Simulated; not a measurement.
A 60-atom cell of (Al,Ga)2O3 started in the corundum structure, site fractions Al 0.125, Ga 0.875, short-range order +0.05 among the nearest mixed sites (0 is random, a negative value favours unlike neighbours), space group P1 at the end. The mixed sublattice has 24 sites.

The mixing enthalpy is taken against the end members in the corundum type (which need not be the stable form of Ga2O3), relaxed in the same cell and mesh.

The numbers are results of PBE (plane waves to 420 eV, PAW), not measurements. Spin–orbit coupling is left out; PBE gaps are too small against experiment. Its k-point mesh 3×4×2, Fermi–Dirac width 0.01 eV.

```json
[
 {"cell": "Al2O3", "energy at zero smearing (eV)": "-33417.654"},
 {"cell": "Ga2O3", "energy at zero smearing (eV)": "-111238.884"},
 {"cell": "AlGa7O12", "energy at zero smearing (eV)": "-101510.930"}
]
```

Task: Work out the mixing enthalpy per mixed site and the interaction parameter Ω of a regular solution.

Result: With x = 21/24 of the second end member, ΔH = [-101510.930 − 3/24 × (-33417.654) − 21/24 × (-111238.884)] / 24 = 12.5 meV against the separate end members. Ω = ΔH / x(1 − x) = 114 meV.
